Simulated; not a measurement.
## A computed series for Ni: response to strain

The parent structure is Ni in the hcp (Mg type) structure (space group P6_3/mmc, No. 194; a = 2.450 Å, c = 4.014 Å; ferromagnetic; relaxed with 0.1 eV smearing). Axes: x lies along a and z along c of the hexagonal cell.

Strains are applied to the cell and any free atomic positions relax; under biaxial strain the out-of-plane vector relaxes too; under stress the whole cell relaxes.

Computed with DFT with PBEsol, PAW potentials and a 420 eV plane-wave cutoff, scalar-relativistic without spin-orbit coupling, earlier PAW set.

Notes on the quantities. pressure: mean of the normal stresses, compression positive.

```json
[
 {"case": "base", "shortest interatomic distance": "2.450 Å", "largest site moment": "0.65 μB", "space group": "P6_3/mmc (No. 194)", "pressure": "0.0 GPa"},
 {"case": "biaxial strain −1.64 %, plane normal [001], relaxed out of plane", "shortest interatomic distance": "2.410 Å", "largest site moment": "0.64 μB", "space group": "P6_3/mmc (No. 194)", "pressure": "5.4 GPa"},
 {"case": "biaxial strain +0.69 %, plane normal [001], relaxed out of plane", "shortest interatomic distance": "2.453 Å", "largest site moment": "0.66 μB", "space group": "P6_3/mmc (No. 194)", "pressure": "-1.9 GPa"},
 {"case": "biaxial strain +4.12 %, plane normal [001], relaxed out of plane", "shortest interatomic distance": "2.442 Å", "largest site moment": "0.68 μB", "space group": "P6_3/mmc (No. 194)", "pressure": "-9.1 GPa"},
 {"case": "isotropic strain +0.27 %", "shortest interatomic distance": "2.457 Å", "largest site moment": "0.66 μB", "space group": "P6_3/mmc (No. 194)", "pressure": "-1.8 GPa"},
 {"case": "isotropic strain +2.89 %", "shortest interatomic distance": "2.521 Å", "largest site moment": "0.69 μB", "space group": "P6_3/mmc (No. 194)", "pressure": "-15.7 GPa"},
 {"case": "uniaxial strain ε_xx = −2.06 %", "shortest interatomic distance": "2.400 Å", "largest site moment": "0.64 μB", "space group": "Cmcm (No. 63)", "pressure": "5.0 GPa"},
 {"case": "uniaxial stress, 2 GPa compression along x", "shortest interatomic distance": "2.433 Å", "largest site moment": "0.65 μB", "space group": "Cmcm (No. 63)", "pressure": "–"},
 {"case": "tensor shear ε_xy = +2.27 %", "shortest interatomic distance": "2.402 Å", "largest site moment": "0.65 μB", "space group": "P2_1/m (No. 11)", "pressure": "0.3 GPa"},
 {"case": "tensor shear ε_xz = −0.49 %", "shortest interatomic distance": "2.446 Å", "largest site moment": "0.65 μB", "space group": "C2/c (No. 15)", "pressure": "0.0 GPa"}
]
```

The magnetic state is the one reached from the starting moments; the real material's order can differ, and small cells can't hold many antiferromagnetic ones. Beyond what the load breaks, stability against distortions was not tested. This is not the structure that Ni has at room temperature and ambient pressure.
